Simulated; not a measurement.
Response to strain in NaI

Start from NaI in the rock salt structure (space group Fm-3m, No. 225; a = 6.4021 Å).

Strains are applied to the cell and any free atomic positions relax.

Calculations: plane-wave PAW DFT at the PBEsol level (unnamed code 420 eV), no SOC.

Notes on the quantities. energy relative to the base: free energy F.

```json
[
 {"isotropic strain (%)": "-3", "energy relative to the base (meV/atom)": "16.1"},
 {"isotropic strain (%)": "-2", "energy relative to the base (meV/atom)": "6.9"},
 {"isotropic strain (%)": "-1.5", "energy relative to the base (meV/atom)": "?"},
 {"isotropic strain (%)": "-1", "energy relative to the base (meV/atom)": "1.7"},
 {"isotropic strain (%)": "0", "energy relative to the base (meV/atom)": "0.0"},
 {"isotropic strain (%)": "1.5", "energy relative to the base (meV/atom)": "3.3"},
 {"isotropic strain (%)": "2", "energy relative to the base (meV/atom)": "5.7"},
 {"isotropic strain (%)": "2.5", "energy relative to the base (meV/atom)": "8.8"},
 {"isotropic strain (%)": "3", "energy relative to the base (meV/atom)": "12.5"}
]
```

**Question.** Fit ΔE = Aε² + Bε³ (ε in %) to the rows shown and predict the withheld row.

**Answer.** Least squares on the printed values gives A = 1.58 and B = -0.068 meV/atom (largest residual 0.1 meV/atom); this predicts 3.8 meV/atom, and the run gives 3.8 meV/atom, in agreement.

No phonon test of stability was made.
